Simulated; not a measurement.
Step by step: formation energy of the neutral 4 As_Si + V_Si in Si (diamond, Fd-3m)

We look at the formation energy of the neutral 4 As_Si + V_Si in Si (diamond, Fd-3m). Reaction: 211 Si (diamond) + 4 As (R-3m) → cell A.

A: a supercell of 216 sites of Si (diamond, Fd-3m) with one empty Si site amid 4 As; four times As on a Si site (3 Si at 2.40 Å); the closest two of these centres are 2.1 Å apart, the farthest 3.5 Å; spin state with PBE: run without spin.

Method: PAW, neutral cells at 0 K with nuclei at rest, on structures from PBE+D3(BJ). The program runs with its default PAW set. Other levels take these structures. The lattices are those relaxed with PBE+D3(BJ), so at other levels the solids can be strained, which adds to the spread. Larger cells are relaxed from a start prepared with the learned potential CHGNet till forces fall under 0.03 eV/Å, which some starts already meet. A dispersion term (D3(BJ), or D4 for r2SCAN) was computed beside these levels and is taken off wherever the name lacks it. The PAW files were made for PBE and serve at the other functionals too. Space groups of crystals are read within 0.01 Å. The cells of 215 and 216 atoms were run at a single k-point; mesh and cell size may move defect energies by 0.1 eV or more. Cell A has symmetry P-43m within 0.02 Å and got no random move, so less symmetric positions, which may lie lower, weren't tried.

Total energies of the cells in eV, at zero smearing width. They compare only within one column; the weights balance every element.

| cell | atoms | weight | PBE | RPBE |
|---|---|---|---|---|
| A: Si:4 As_Si + V_Si | 215 | +1 | -153576.54788 | -154251.46471 |
| Si (diamond) | 216 | −211/216 | -137330.85570 | -137997.76290 |
| As (R-3m) | 2 | −2 | -9712.24168 | -9723.88563 |

PBE: (-153576.54788) − 211/216 × (-137330.85570) − 2 × (-9712.24168) = -0.164 eV.

RPBE: (-154251.46471) − 211/216 × (-137997.76290) − 2 × (-9723.88563) = -0.323 eV.
